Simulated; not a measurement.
Candidates (primitive cells; geometry: relaxed with this functional, without spin-orbit coupling):
A. Nb (Im-3m), a = 2.8342 Å, b = 2.8342 Å, c = 2.8342 Å, α = 109.47°, β = 109.47°, γ = 109.47°
B. NbO (Pm-3m), a = 4.191 Å, b = 4.191 Å, c = 4.191 Å, α = 90.00°, β = 90.00°, γ = 90.00°
C. NbN (P6_3/mmc), a = b = 2.9580 Å, c = 5.5096 Å, α = β = 90.00°, γ = 120.00°
D. NbSi2 (P6_222), a = b = 4.771 Å, c = 6.568 Å, α = β = 90.00°, γ = 120.00°
E. NbB$_{2}$ (P6/mmm), a = 3.094 Å, b = 3.094 Å, c = 3.293 Å, α = 90.00°, β = 90.00°, γ = 120.00°

Problem. Rank these by electron-phonon coupling λ (highest first), as PBEsol, DFPT electron-phonon coupling, linearised Boltzmann equation gives it.

Solution. A (1.42), E (0.69), B (0.47), D (0.36), C (0.184)

Metals; harmonic phonons. Halving the electron mesh moves these values by up to 2 %; q meshes are mostly untested. Some of the runs warned that the eigensolver left states short of its tolerance. Spin-orbit coupling is left out.

Formula and space group known from diffraction (Crystallography Open Database), not checked to be the room-temperature form: NbO (Pm-3m).
